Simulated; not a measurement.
Take SnS$_{2}$ in the CdI2 type structure (space group P-3m1, No. 164; a = 3.661 Å, c = 5.964 Å; layered, stacked along the Cartesian z axis) as the base. Axes: x lies along a and z along c of the hexagonal cell.

Calculations: r2SCAN+rVV10 (PAW; 500 eV plane waves; no SOC).

For the base:

Band gap: 1.76 eV
Gap character: indirect, Γ → L–M (33 % along)

It is then changed as follows: biaxial strain −4.10 %, plane normal [001], relaxed out of plane (Cartesian); in-plane vectors clamped, the third vector and the atoms free.

Problem. What happens to the band gap?

Solution. The band gap falls by 0.08 eV, from 1.76 eV to 1.68 eV.

Problem. Predict the new ratio −ε⊥/ε∥.

Solution. The ratio −ε⊥/ε∥ amounts to 0.72.

Problem. What happens to the gap character?

Solution. The gap character becomes indirect, k = (0, 0.100, 0.167) in the run's primitive reciprocal basis → L–M (17 % along) (base: indirect, Γ → L–M (33 % along)).

Whether these cells are dynamically stable was not tested.
